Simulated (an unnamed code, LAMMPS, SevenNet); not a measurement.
How well does each level of theory give the bulk modulus B0 of spinel MgAl₂O₄?

Reference value: 195 GPa (measured, 300 K, copied from a table, unchecked, no zero-point or thermal correction; as tabulated in BurnMan's mineral tables).

```json
[
 {"level (code)": "ionic model binks1994 (shell model, LAMMPS)", "value (GPa)": "282", "cell (Å³/atom)": "9.62", "difference (%)": "+45"},
 {"level (code)": "ionic model matsui1994 (rigid ions, LAMMPS)", "value (GPa)": "215", "cell (Å³/atom)": "9.20", "difference (%)": "+10.3"},
 {"level (code)": "ionic model pedone2006 (rigid ions, LAMMPS)", "value (GPa)": "210", "cell (Å³/atom)": "9.39", "difference (%)": "+7.7"},
 {"level (code)": "SevenNet-l3i5", "value (GPa)": "182", "cell (Å³/atom)": "9.74", "difference (%)": "-6.7"},
 {"level (code)": "LDA (unnamed code)", "value (GPa)": "203", "cell (Å³/atom)": "9.22", "difference (%)": "+4.1"},
 {"level (code)": "PBE (unnamed code)", "value (GPa)": "181", "cell (Å³/atom)": "9.73", "difference (%)": "-7.2"},
 {"level (code)": "PBEsol (unnamed code)", "value (GPa)": "190", "cell (Å³/atom)": "9.51", "difference (%)": "-2.6"},
 {"level (code)": "r²SCAN (unnamed code)", "value (GPa)": "201", "cell (Å³/atom)": "9.43", "difference (%)": "+3.1"}
]
```

The reference is not for a static lattice or low temperature, so close values are not ranked against it.

The reference isn't brought to a static lattice, while the calculations are for one, so the differences are not the levels' errors alone. A static lattice is as a rule stiffer than a warm one, by over a tenth in soft solids.  Each level is taken at its own relaxed cell. Cutoffs differ between the levels. The unnamed code's density-functional and Hartree–Fock values are scalar-relativistic unless marked +SOC, with PAW data made under PBE.

Empirical potentials (ionic model binks1994, ionic model matsui1994, ionic model pedone2006) are fitted to chosen data: where that held the value shown, agreement is built in, and what lay outside the fit can be far off. Machine-learned potentials (SevenNet-l3i5) are trained on DFT data: a solid inside that data is no test of them.

Differences are worked out from the printed values.

The unnamed code is a program for electronic structure.
